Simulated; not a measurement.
# Nb on the Ti site (Nb_Ti) in metastable anatase TiO2

Calculation: PBE, PAW (plane waves to 420 eV). Cell: 108 sites, 3×3×1 repeats of a cell of 12 atoms; final energies on a 2×2×2 shifted mesh. Site at the start: the Ti site. Charged cells carry a point-charge image correction with potential alignment at far atoms. Dielectric constants: PBE linear response of the host. Host gap at this level: 2.13 eV. Finite-size and sampling errors can reach tenths of an eV here. The semilocal functional narrows the gap, so deep levels can fall outside it. Spin–orbit coupling is left out, and no Hubbard U is applied to the open shells. Each state is the lowest found from its start.

Formation energies E_f are given with the Fermi level at the valence-band maximum. Chemical conditions: O-rich (Δμ(Ti) = -9.15 eV, Δμ(Nb) = -9.27 eV, bounded by Nb2O5 (C2/c); only phases computed here count, gases as isolated molecules at 0 K). Reference phases: Nb: bcc Nb, Ti: hcp Ti.

Charges with a result: +2, +1, 0, −1. Others weren't obtained, and one of them could lie lower, also by skipping a charge.

```
charge         moment (μB)  largest move off a lattice site (Å)  image correction with alignment (eV)  E_f, O-rich (eV)  above the lowest spin state (eV)
------  ------------------  -----------------------------------  ------------------------------------  ----------------  --------------------------------
+2*             fractional                                 0.07                                     –                 –                              0.00
+1      not spin-polarised                                 0.07                                  0.10             -1.08                              0.00
0*              fractional                                 0.07                                     –                 –                              0.00
−1*     not spin-polarised                                 0.07                                     –                 –                              0.00
−1*                    0.0                                 0.07                                     –                 –                              0.00
```

* At this level the carrier isn't localised at the defect: at charge +2 holes occupy the valence band; at charge 0 electrons occupy the conduction band; at charge −1 electrons occupy the conduction band. Such a state is shallow or no state of the defect, and this cell gives it no level.

Starting moments that weren't kept: charge −1 began with 2 μB and ended with 0.0.

Flagged in the runs: a host whose relaxation on this sampling wasn't shown to rest, a strain field that reaches the edge of the cell.

All states together cost about 13 core-hours (a rough figure).
